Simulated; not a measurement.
**NbAgO3 under a change: electrons 1.0×10^22 cm⁻³**

Start from NbAgO3 in the cubic perovskite structure (space group Pm-3m, No. 221; a = 3.9499 Å; a cell from a computed database, its experimental status unchecked).

Modification: electron doping at 1.0×10^22 cm⁻³ (0.616 per cell), with a uniform compensating background at fixed cell and a 300 K Fermi–Dirac width.

The values are results of plane-wave PAW DFT at the PBEsol level (unnamed code 420 eV), no spin-orbit coupling, not measurements. Γ-centred 12×12×12 mesh, Fermi–Dirac width 0.0259 eV.

```json
[
 {"quantity": "gap between the host's bands", "base": "1.40 eV", "changed": "1.37 eV", "shift": "-0.03 eV"},
 {"quantity": "gap character", "base": "indirect, M → X", "changed": "indirect, M → Γ", "shift": "–"},
 {"quantity": "valley order (the lowest conduction-band minima on the path, energy above the VBM, named in the base's zone)", "base": "X along ⟨100⟩ 1.40 eV", "changed": "Γ 1.37 eV; X along ⟨100⟩ 1.87 eV", "shift": "–"},
 {"quantity": "Fermi level relative to the doped band's edge (positive inside the band; to 0.05 eV)", "base": "–", "changed": "+1.25 eV", "shift": "–"}
]
```

Charged cell with a jellium background: band edges are those of the host's band count, energies are not comparable with the neutral cell, and many-body gap narrowing is missing. Stability against distortions was not tested. Many cubic perovskites are stable only at high temperature; tilts and polar distortions were not tested.
